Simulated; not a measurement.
Given:

```xyz
2
Lattice="3.3458 0.0000 0.0000 -1.6729 2.7979 0.0000 0.0000 0.0000 5.1793" Properties=species:S:1:pos:R:3 pbc="T T T"
Zr     0.0000     1.8302     3.8844
Zr     1.6729     0.9677     1.2948
```

No spin polarisation.

Level of theory: PBE (plane waves to 420 eV, PAW, spin-orbit coupling left out), earlier PAW set. Settings: 21×21×11 k-points, 0.1 eV Fermi–Dirac smearing.

Problem. What is the computed stress (xx, yy, zz, yz, xz, xy; compression positive)?

Solution. (-4.3, -2.5, -2.3, 0.0, 0.0, 0.0) GPa.

Problem. Estimate the band gap.

Solution. Zero.

The cells carry an imposed strain or load. Stability against distortions was not tested. All final runs are without spin polarisation. The cell was made from Zr in the hcp (Mg type) structure (space group P6_3/mmc, No. 194) by this change: uniaxial strain ε_xx = +3.56 %.

The program is a code for electronic structure.
